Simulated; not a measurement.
# ZnCu2SnS4, response to strain

Start from ZnCu2SnS4 (space group I-4, No. 82; a = 5.317 Å, c = 10.643 Å). Axes: x, y, z lie along a, b, c of the conventional cell.

Strains are applied to the cell and any free atomic positions relax.

Level of theory: plane-wave PAW DFT at the LDA level (unnamed code 420 eV), without spin-orbit coupling.

Candidates:
(a) uniaxial strain ε_zz = −3.00 %
(b) uniaxial strain ε_zz = −0.75 %
(c) uniaxial strain ε_zz = −2.25 %

Notes on the quantities. energy relative to the base: free energy F.

Task: Order them by energy relative to the base, highest first.

Result: (a) uniaxial strain ε_zz = −3.00 % (+6.3 meV/atom), (c) uniaxial strain ε_zz = −2.25 % (+3.5 meV/atom), (b) uniaxial strain ε_zz = −0.75 % (+0.4 meV/atom)

No phonon test of stability was made. All final runs are without spin polarisation.
